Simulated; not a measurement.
Start from GaCuSe₂ in the chalcopyrite structure (space group I-42d, No. 122; a = 5.508 Å, c = 10.962 Å). Axes: x, y, z lie along a, b, c of the conventional cell.

Level of theory: LDA, scalar-relativistic without spin-orbit coupling.

The change: uniaxial strain ε_xx = −0.75 %, all other strain components held at zero, atoms relaxed at fixed cell.

Problem. Predict the stress tensor and what it implies for the stiffness.

Solution. Stress of the strained cell less that of the base (GPa, compression positive):
```
   0.80    0.00    0.00
   0.00    0.49    0.00
   0.00    0.00    0.49
```

Then −Δσ_ii/ε with ε = -0.0075 gives relaxed-ion elastic constants: C11 ≈ 107 GPa, C12 ≈ 66 GPa and C13 ≈ 65 GPa.

Whether these cells are dynamically stable was not tested. The final runs are not spin-polarised.
